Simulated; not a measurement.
```
CELL_PARAMETERS angstrom
      8.05401     0.01911     0.00679
      0.01913     8.05783     0.00728
      0.00680     0.00727     7.98459
ATOMIC_POSITIONS crystal
  Na 0.01819 0.01753 0.00852
  K  0.00336 0.00226 0.50125
  K  0.00339 0.50225 0.00129
  Na 0.01815 0.51747 0.50859
  K  0.50338 0.00223 0.00128
  Na 0.51816 0.01750 0.50858
  Na 0.51824 0.51751 0.00870
  K  0.50337 0.50227 0.50126
  Nb 0.25858 0.25753 0.25418
  Ta 0.25806 0.25709 0.75360
  Ta 0.25804 0.75708 0.25359
  Nb 0.25859 0.75753 0.75416
  Ta 0.75807 0.25708 0.25361
  Nb 0.75860 0.25754 0.75417
  Nb 0.75857 0.75756 0.25417
  Ta 0.75804 0.75709 0.75361
  O  0.24316 0.24199 0.99711
  O  0.24456 0.24297 0.49710
  O  0.24464 0.74296 0.99709
  O  0.24312 0.74200 0.49713
  O  0.74457 0.24297 0.99706
  O  0.74316 0.24198 0.49713
  O  0.74313 0.74197 0.99712
  O  0.74463 0.74296 0.49710
  O  0.24378 0.99345 0.24482
  O  0.24534 0.99357 0.74854
  O  0.24537 0.49355 0.24855
  O  0.24379 0.49344 0.74483
  O  0.74535 0.99356 0.24853
  O  0.74378 0.99347 0.74484
  O  0.74378 0.49347 0.24484
  O  0.74534 0.49356 0.74853
  O  0.99483 0.24284 0.24507
  O  0.99490 0.24368 0.74851
  O  0.99489 0.74368 0.24846
  O  0.99483 0.74284 0.74511
  O  0.49490 0.24367 0.24852
  O  0.49481 0.24282 0.74506
  O  0.49482 0.74286 0.24512
  O  0.49490 0.74371 0.74845
```

These are PBE (plane waves to 420 eV, PAW) values and carry that method's errors. No spin–orbit coupling; the runs are not spin-polarised; PBE gaps are too small against experiment. Its k-point mesh 3×3×3, Fermi–Dirac width 0.01 eV.

Question: Give the composition and order of this alloy cell, and its volume, bond lengths and gap.

Answer: A 40-atom cell of (K,Na)(Nb,Ta)O3 started in the perovskite structure, site fractions K 0.500, Na 0.500, Nb 0.500, Ta 0.500, short-range order -1.00 among the nearest mixed sites of the first mixed sublattice (0 is random, a negative value favours unlike neighbours), space group P1 at the end.
- volume per atom: 12.95 Å³
- K–O bonds (within 1.22 times the sum of covalent radii): 2.841 Å on average, from 2.752 to 2.959 (48)
- Nb–O bonds (within 1.22 times the sum of covalent radii): 2.013 Å on average, from 1.905 to 2.133 (24)
- O–Ta bonds (within 1.22 times the sum of covalent radii): 2.013 Å on average, from 1.909 to 2.127 (24)
- Na–O bonds (within 1.22 times the sum of covalent radii): 2.672 Å on average, from 2.567 to 2.772 (20)
- PBE gap over the mesh and listed points off it: 2.27 eV
